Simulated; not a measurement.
## A computed series for CsGeBr3: pressure series

Start from CsGeBr3 in the cubic perovskite structure (space group Pm-3m, No. 221; a = 5.609 Å; a cell from a computed database, its experimental status unchecked).

Cell and atoms are relaxed at each pressure.

All numbers come from PBE (PAW; 420 eV plane waves; without spin-orbit coupling).

| pressure (GPa) | volume per atom (Å³/atom) |
|---|---|
| -2 | 39.573 |
| -1 | 37.087 |
| 0 | 35.301 |
| 1.8 | ? |
| 4.2 | 30.778 |
| 9 | 27.897 |
| 18 | 24.697 |
| 45 | 20.086 |
| 60 | 18.691 |

Fit the third-order Birch–Murnaghan form P(V) = (3B₀/2)[(V₀/V)^(7/3) − (V₀/V)^(5/3)]·[1 + (3/4)(B₀′ − 4)((V₀/V)^(2/3) − 1)] (squares taken in P) to the rows shown and predict the withheld row.

Least squares on the printed values gives V₀ = 35.320 Å³/atom, B₀ = 22.6 GPa, B₀′ = 4.4; this predicts 32.983 Å³/atom, and the run gives 32.978 Å³/atom, 0.005 lower.

The mesh was chosen for an insulator and is coarse for the gapless case. Load acts through the strain it causes; cell and atoms are relaxed under it. Whether these cells are dynamically stable was not tested. No other phases were tried under pressure. All final runs are without spin polarisation. Many cubic perovskites are stable only at high temperature; tilts and polar distortions were not tested.
